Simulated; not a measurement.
An input (plane-wave PAW DFT at the r2SCAN level (500 eV), spin-orbit coupling left out):

Input:
```yaml
crystal:
  lattice:
    - [3.9566394851, 0, 0]
    - [0, 3.9566394851, 0]
    - [0, 0, 4.015983083]
  atoms:
    - { symbol: K, position: [0, 0, 0] }
    - { symbol: Nb, position: [0.5, 0.5, 0.5] }
    - { symbol: O, position: [0, 0.5, 0.5] }
    - { symbol: O, position: [0.5, 0.5, 0] }
    - { symbol: O, position: [0.5, 0, 0.5] }
basis: { ecutwfc: 500, ecutrho_ratio: 4, xc_grid: 4, fft_grid_basis: typed }
kpoints: { mp_grid: { grid: [8, 8, 8] } }
hamiltonian:
  xc: r2scan
  dispersion: none
  pseudopotentials: { kind: paw }
scf: { occupations: { method: fermi_dirac, width: 0.05 } }
relax: { f_tol: 0.005, max_steps: 50, cell: { stress_tol: 0.01, fix: [a, b, gamma] } }
output: { forces: true, stress: true }
checkpoint: { write: state.ck, write_every: 1000 }
```

Which symmetry and how many k-points will the program report, and about how many plane waves at Γ?

Space group P4/mmm (ITA 123) with 16 operations, k-points 75 of 512, and 1599 plane waves at Γ.

And the final pressure?

3.32 GPa (compression positive).

The cells carry an imposed strain or load. No phonon test of stability was made. The cell was made from KNbO$_{3}$ in the cubic perovskite structure (space group Pm-3m, No. 221) by this change: biaxial strain −0.99 %, plane normal [001], relaxed out of plane. Many cubic perovskites are stable only at high temperature; tilts and polar distortions were not tested. This is not the structure that KNbO3 has at room temperature and ambient pressure.
